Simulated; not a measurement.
Starting structure for F on the 1x1 (111) surface of fcc Ni, ferromagnetic, one in a 2x1 cell, started at the site 'hollow Ni-Ni-Ni over Ni at depth 4.0 Å'.

```xyz
9
Lattice="4.9771 0.0000 0.0000 -1.2443 2.1552 0.0000 0.0000 0.0000 25.5000" Properties=species:S:1:pos:R:3 pbc="T T T"
Ni     0.0000     1.4368     9.7295
Ni     2.4886     1.4368     9.7295
Ni     1.2443     0.7184    11.7361
Ni     3.7329     0.7184    11.7361
Ni     0.0000     0.0000    13.7639
Ni     2.4886     0.0000    13.7639
Ni     0.0000     1.4368    15.7705
Ni     2.4886     1.4368    15.7705
F      1.2443     0.7184    16.9505
```

Computed with PBE (plane waves to 420 eV, PAW).

Model: 9-atom slab, 6.0 Å thick at the start under the adsorbate (thin: gaps and levels are the slab's own), 7x14x1 mesh, Fermi-Dirac 0.1 eV, dipole correction, 4 atoms held, the rest relaxed; start symmetry kept, larger cells not searched; spin-polarised, no spin-orbit, no U, no dispersion correction. Held atoms (counted from 1): 1, 2, 3, 4.

Which atoms move most when this structure relaxes, how far, and what energy is gained?

the energy falls by 0.42 eV. The run ends with a moment of 5.8 μB a cell. At the end it is bonded to 3 Ni. In PBE it is, or lies within 0.03 eV of, the lowest of the starts that converged. Moves over a fifth of the largest (Å, atoms counted from 1):

| atom | Δx | Δy | Δz |
|---|---|---|---|
| F9 | 0.10 | 0.06 | 0.24 |
| Ni7 | -0.06 | -0.03 | 0.05 |

Path of the relaxation:

| step | E − E_final (eV) | largest force component (eV/Å) |
|---|---|---|
| 1 | 0.425 | 3.315 |
| 2 | 0.201 | 2.149 |
| 3 | 0.007 | 0.278 |
| 4 | 0.001 | 0.069 |
| 5 | 0.000 | 0.025 |
